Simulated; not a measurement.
The starting structures come from a database of crystals and need not be the phases stable at ambient conditions.

## Evanescent states of CdTeMoO₆ (P-42_1m, not sure to be the ambient phase, 18 atoms a cell, 14.2 Å³ an atom, -2 GPa at this level) along the normal of (100)

These are r2SCAN (plane waves, PAW) values and carry that method's errors.

No gap correction and no spin-orbit coupling.

Energies count from the valence-band top; κ is the least over a 6×4 mesh across the current.

```tsv
E (eV)	κ (1/Å)	where
0.09	0.216	off Γ
0.26	0.281	off Γ
0.42	0.322	off Γ
0.59	0.352	off Γ
0.77	0.371	off Γ
0.94	___	off Γ
1.10	___	off Γ
1.27	___	off Γ
1.45	___	off Γ
1.61	___	off Γ
1.78	___	off Γ
1.96	___	off Γ
2.12	___	off Γ
2.29	___	off Γ
2.46	___	off Γ
2.63	0.340	off Γ
2.81	0.314	off Γ
2.98	0.280	off Γ
3.15	0.234	off Γ
3.31	0.163	off Γ
```

Q: Some entries are withheld; supply them.

A: 
- 0.94, κ (1/Å): 0.385
- 1.10, κ (1/Å): 0.395
- 1.27, κ (1/Å): 0.402
- 1.45, κ (1/Å): 0.406
- 1.61, κ (1/Å): 0.406
- 1.78, κ (1/Å): 0.403
- 1.96, κ (1/Å): 0.398
- 2.12, κ (1/Å): 0.389
- 2.29, κ (1/Å): 0.377
- 2.46, κ (1/Å): 0.361
